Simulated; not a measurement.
MgB2 (P6/mmm): the defect H interstitial

All values below come from PBE, PAW (plane waves to 420 eV). Cell and caveats: 108-site cell; 4×4×4 shifted k-points; start: void with 2B nearest, no. 1; not converged in cell size; the relaxation kept the symmetry of the starting site; relaxed from one start, so a lower configuration may exist; flagged in the runs: a host that isn't quite at rest in this cell.

Neighbours after relaxation, in Å: of the H atom: B 1.26, B 1.26, Mg 2.18, Mg 2.18, B 2.19, B 2.19.

Formation energies E_f are those of the neutral cell. Chemical conditions: B-richest allowed (Δμ(H) = -0.23 eV, bounded by MgB4 (Pnma), MgH2 (P4_2/mnm); only phases computed here count, gases as isolated molecules at 0 K); Mg-rich (Δμ(H) = -0.27 eV, bounded by MgH2 (P4_2/mnm); only phases computed here count, gases as isolated molecules at 0 K). Reference phases: H: H2 molecule in a box.

The name describes the start; the neighbours show where the atoms ended.

```tsv
charge	moment (μB)	largest move off a lattice site (Å)	E_f, B-richest allowed (eV)	E_f, Mg-rich (eV)
0	not spin-polarised	0.32	1.35	1.39
```

Flagged in the runs: a host that isn't quite at rest in this cell.
